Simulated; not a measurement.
# GaP under a change: x(In) = 0.5, 8 atoms, P-4m2

The parent structure is GaP in the zinc blende structure (space group F-43m, No. 216; a = 5.451 Å).

The other end (x = 1) is InP in the zinc blende structure (space group F-43m, No. 216): 25.76 Å³/atom, gap 1.03 eV.

Now apply this change: a fraction x = 0.5 of the Ga sites is given to In, ordered in a cell of 8 atoms (starting symmetry P-4m2) and fully relaxed.

Level of theory: Kohn–Sham DFT with the r2SCAN functional, run with PAW and 500 eV plane waves, without spin-orbit coupling. Γ-centred 8×8×3 mesh, Fermi–Dirac width 0.05 eV, for the changed cell.

```csv
quantity,base,changed,shift
volume per atom,20.25 Å³,22.91 Å³,+2.66 Å³
density,4.13 g/cm³,4.47 g/cm³,+0.34 g/cm³
shortest interatomic distance,236.1 pm,239.0 pm,+2.9 pm
band gap,1.85 eV,1.43 eV,-0.413 eV
"gap character (in this cell's own zone, which can be folded)",–,direct at Γ,–
electron mass,"1.1 mₑ along k, 0.23 mₑ across (off the special points)","0.12 mₑ along c, 0.10 mₑ across (at Γ)",–
"valence-band top at Γ (three highest levels, from the VBM)","0.00, 0.00, 0.00 eV","0.00, 0.00, -0.15 eV",–
mixing energy,–,+28 meV/atom,–
"bowing parameter b of this ordering, from Eg = [1−x] Eg[0] + x Eg[1] − b x [1−x]",–,0.0 eV,–
mean first-shell distances,–,"Ga–P 2.394 Å (end compound 2.361 Å), In–P 2.529 Å (end compound 2.558 Å)",–
```

These are small ordered cells, not random alloys; other orderings at the same x differ. The bowing parameter uses the lowest gap of each end, which is indirect in GaP and direct in InP, so it is not the bowing of the direct gap. Effective masses come from finite differences of ±0.01 Å⁻¹. Along k means along the line from Γ to the band edge. No phonon test of stability was made. Labels are those of the standard path for the cell's own space group.
